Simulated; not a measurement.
Base system: BAs in the zinc blende structure (space group F-43m, No. 216; a = 4.7679 Å).

The other end (x = 1) is GaAs in the zinc blende structure (space group F-43m, No. 216): 22.65 Å³/atom, gap 0.42 eV.

Computed with PBEsol, scalar-relativistic without spin-orbit coupling.

For the base:

```
Quantity                             Value
---------------------  -------------------
Volume per atom                   13.55 Å³
Band gap                           1.08 eV
Valence-band top at Γ  0.00, 0.00, 0.00 eV
```

Modification: Ga replaces 25.0 % of the B, ordered in a cell of 8 atoms (starting symmetry Pmm2) and fully relaxed.

Starting cell:

```xyz
8
Lattice="0.0000 -2.5106 -2.5106 -5.0211 0.0000 0.0000 0.0000 5.0211 -5.0211" Properties=species:S:1:pos:R:3 pbc="T T T"
As    -1.2553    -1.2553    -1.2553
As    -3.7659     3.7659    -3.7659
As    -1.2553     1.2553    -3.7659
As    -3.7659     1.2553    -1.2553
B      0.0000     0.0000     0.0000
B     -2.5106     2.5106    -5.0211
Ga     0.0000     2.5106    -2.5106
B     -2.5106     0.0000    -2.5106
```

**Question.** How does this affect the gap character, volume per atom, mixing energy, band gap and valence-band top at Γ?

**Answer.** The gap character (in this cell's own zone, which can be folded) amounts to indirect, Γ → k = (0, 0, 0.143) in the reciprocal basis of the relaxed cell with a = 3.50, b = 7.08 and c = 5.02 Å (axes ordered differently from the starting cell), as found on a 9 × 5 × 7 mesh; the volume per atom goes up by 1.98 Å³, from 13.55 Å³ to 15.53 Å³; the mixing energy comes out as +126 meV/atom; the band gap drops by 0.77 eV to 0.31 eV; the valence-band top at Γ (three highest levels, from the VBM) goes from 0.00, 0.00, 0.00 eV to 0.00, -0.46, -0.69 eV.

Each cell is one ordered arrangement of few atoms, which overstates ordering effects compared with a random alloy. Stability against distortions was not tested.
